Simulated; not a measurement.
```
CdCu4Sn2ZnS8
1.0
    5.51998     0.00000     0.00000
    0.00000     5.51998     0.00000
    0.00000     0.00000    11.10043
Cu Zn Cd Sn S
4 1 1 2 8
Cartesian
  0.00000   0.00000   0.07068
  2.75999   2.75999   5.47953
  0.00000   2.75999   2.77511
  2.75999   0.00000   8.32532
  2.75999   0.00000   2.77511
  0.00000   2.75999   8.32532
  0.00000   0.00000   5.48205
  2.75999   2.75999   0.06816
  1.28569   4.17839   1.47268
  3.97372   1.34873   6.87527
  1.41841   1.47430   4.07754
  4.10872   4.30625   9.77537
  1.54626   4.17125   6.87527
  4.23428   1.34158   1.47268
  1.41126   1.21373   9.77537
  4.10157   4.04568   4.07754
```

Method: PBE (plane waves to 420 eV, PAW). Scalar-relativistic, without spin–orbit coupling. Its k-point mesh 4×4×2, Fermi–Dirac width 0.01 eV.

**Question.** The cell above is relaxed at this level. Work out from it the alloy's composition and order, its volume per atom and its bond lengths. Then say what gap PBE gives.

**Answer.** A 16-atom cell of Cu2(Zn,Cd)SnS4 started in the kesterite structure, site fractions Zn 0.500, Cd 0.500, short-range order +1.00 among the nearest mixed sites of the first mixed sublattice (0 is random, a negative value favours unlike neighbours), space group P-4 at the end, an ordered arrangement that its symmetry holds.
- volume per atom = 21.14 Å³
- Cu–S bonds (within 1.22 times the sum of covalent radii) = 2.323 Å on average, from 2.315 to 2.328 (16)
- S–Sn bonds (within 1.22 times the sum of covalent radii) = 2.481 Å on average, from 2.480 to 2.482 (8)
- S–Zn bonds (within 1.22 times the sum of covalent radii) = 2.381 Å on average, from 2.381 to 2.381 (4)
- Cd–S bonds (within 1.22 times the sum of covalent radii) = 2.547 Å on average, from 2.547 to 2.547 (4)
- PBE gap over the mesh and listed points off it = closed or nearly so
